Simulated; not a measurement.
A structure of Ni-slab on hBN (a run towards one local minimum of the spacing) (facing Ni atop B, held by symmetry; layers strained to one cell; started ferromagnetic) off equilibrium:

```
CELL_PARAMETERS angstrom
      2.50882     0.00000     0.00000
     -1.25441     2.17270     0.00000
      0.00000     0.00000    27.12800
ATOMIC_POSITIONS crystal
  B  0.33333 0.66667 0.33176
  N  0.66667 0.33333 0.33176
  Ni 0.33333 0.66667 0.44603
  Ni 0.66667 0.33333 0.52010
  Ni 0.00000 0.00000 0.59416
  Ni 0.33333 0.66667 0.66822
```
Starting moments (μB, in the order of the record's atoms B N Ni Ni Ni Ni): 0.0 0.0 0.7 0.7 0.7 0.7.

Level of theory: PBE+D3(BJ) (plane waves to 420 eV, PAW). Spin–orbit coupling is left out. Its k-point mesh 21×21×1, Fermi–Dirac width 0.05 eV. A dipole correction is on.

Task: What forces act on the atoms (eV/Å, in the order given)?

Result: 
```csv
atom,Fx,Fy,Fz
B1,0.000,0.000,0.163
N2,0.000,0.000,-0.205
Ni3,0.000,0.000,0.219
Ni4,0.000,0.000,0.012
Ni5,0.000,0.000,-0.023
Ni6,0.000,0.000,-0.166
```
